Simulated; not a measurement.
Start of a relaxation of wurtzite ZnO, (10-10) cell, strained to ZnO -3.0% (held in plane at the lattice of ZnO strained by -3 %):

```yaml
crystal:
  lattice:
    - [3.18110, 0.00000, 0.00000]
    - [0.00000, 5.13499, 0.00000]
    - [0.00000, 0.00000, 5.79952]
  atoms:
    - { symbol: Zn, position: [0.00000, 0.00000, 0.00000] }
    - { symbol: O, position: [0.00000, 0.37600, 0.00000] }
    - { symbol: Zn, position: [0.50000, 0.50000, 0.16667] }
    - { symbol: O, position: [0.50000, 0.87600, 0.16667] }
    - { symbol: Zn, position: [0.50000, 0.00000, 0.50000] }
    - { symbol: O, position: [0.50000, 0.37600, 0.50000] }
    - { symbol: Zn, position: [0.00000, 0.50000, 0.66667] }
    - { symbol: O, position: [0.00000, 0.87600, 0.66667] }
```

These are PBE (plane waves to 420 eV, PAW) values and carry that method's errors. Spin–orbit coupling is left out. Its k-point mesh 10×6×6, Fermi–Dirac width 0.01 eV.

Held fixed: cell quantities a, b, angles; free forces relaxed under 0.01 eV/Å.

What does it relax into, and how much energy is released?

The energy falls by 0.081 eV, and the end has space group Cmc2_1, which the start had and the run cannot lower.

```yaml
crystal:
  lattice:
    - [3.18110, 0.00000, 0.00000]
    - [0.00000, 5.13499, 0.00000]
    - [0.00000, 0.00000, 5.86502]
  atoms:
    - { symbol: Zn, position: [0.00000, 0.99414, 0.99642] }
    - { symbol: O, position: [0.00000, 0.38186, 0.99356] }
    - { symbol: Zn, position: [0.50000, 0.49414, 0.17024] }
    - { symbol: O, position: [0.50000, 0.88186, 0.17311] }
    - { symbol: Zn, position: [0.50000, 0.99414, 0.49642] }
    - { symbol: O, position: [0.50000, 0.38186, 0.49356] }
    - { symbol: Zn, position: [0.00000, 0.49414, 0.67024] }
    - { symbol: O, position: [0.00000, 0.88186, 0.67311] }
```
